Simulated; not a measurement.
Au on monolayer 1H MoS2, one in a 3x3 cell, energies for each (79.0 Å²). Energies are against an atom of fcc Au, without zero-point or thermal terms; each row is named by its start.

Host crystal: monolayer 1H MoS2, with a band gap (PBE, scalar-relativistic without spin-orbit coupling).

Method: PBE (plane waves to 420 eV, PAW).

Slab: 28 atoms; k 2x2x1, smearing 0.01 eV, dipole-corrected; 1 atoms held, the rest relaxed; each run with such symmetry as its start has; spin-polarised, no spin-orbit, no U, no dispersion correction.

A negative adsorption energy means that the adsorbate is more stable on the surface than in its reference. Starts that drift may end in the same place. Heights count from the host atoms within 0.3 Å of the top one. Moments of ungapped slabs depend on the mesh.

```json
[
 {"starting site": "top S", "E_ads (eV)": "2.36", "height (Å)": "2.34", "nearest host atom (Å)": "S 2.35", "bonded to": "S", "change of the vacuum step (eV)": "0.15", "lateral drift (Å)": "0.0", "moment (μB)": "1.0"},
 {"starting site": "over Mo at depth 1.6 Å", "E_ads (eV)": "2.52", "height (Å)": "2.04", "nearest host atom (Å)": "S 2.74", "bonded to": "3 S", "change of the vacuum step (eV)": "0.01", "lateral drift (Å)": "0.0", "moment (μB)": "0.5"},
 {"starting site": "hollow S-S-S", "E_ads (eV)": "2.42", "height (Å)": "2.04", "nearest host atom (Å)": "S 2.73", "bonded to": "3 S", "change of the vacuum step (eV)": "-0.06", "lateral drift (Å)": "0.0", "moment (μB)": "0.5"},
 {"starting site": "bridge S-S (span 3.2 Å)", "E_ads (eV)": "2.42", "height (Å)": "2.05", "nearest host atom (Å)": "S 2.66", "bonded to": "2 S", "change of the vacuum step (eV)": "-0.06", "lateral drift (Å)": "0.7", "moment (μB)": "0.5"}
]
```
